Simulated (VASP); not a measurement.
## SiC: band gap against strain

SiC (zinc blende, F-43m, 10.499 Å³/atom at rest, cube axes along x, y and z) under a strain ε along a cube axis (axis z), the other axes held. PBE in VASP (plane waves, PAW), 600 eV, 12×12×12 Γ-centred mesh, Gaussian smearing 0.05 eV; ions are relaxed within the symmetry of each cell. Gaps are the smallest on the run's k-mesh, which can miss an edge that lies off it, without spin-orbit coupling; in all rows the valence edge lies at Γ and the conduction edge at about 1.5 Å⁻¹ from Γ.

Here s stands for strain and Eg for gap.

```
strain (%)  gap (eV)
----------  --------
-3.00              ?
-1.50           1.20
-1.00           1.26
-0.50           1.31
0.00            1.37
```

Question: Using a straight line, estimate the missing Eg at s = -3.00 from the other rows, showing the fit.

Answer: Means: s -0.75000, Eg 1.285. About the means, the sum of products is 0.14000 and the sum of squares of s is 1.2500; the slope is their ratio. Least squares gives Eg = 1.369 + 0.1120·s. Residuals (row less fit): -0.001, 0.003, -0.003, 0.001; standard error 0.003 (degrees of freedom: 2). Over these rows the gap moves by 11 ± 0.3 eV per unit strain. At the withheld row, Eg = 1.369 + 0.1120 × (-3.0) = 1.033 eV. The calculation gives 1.03 eV, which the fit meets to the printed digits. The row lies outside the fitted rows, so this is an extrapolation. The fitted rows scatter only by rounding.

Rows are the converged runs of the series near zero and its far end; series whose fitted rows scatter by over a few per cent of the range, as at a crossing or softening among them, aren't shown in this form. Most that stay on the fit to the last digits aren't either.
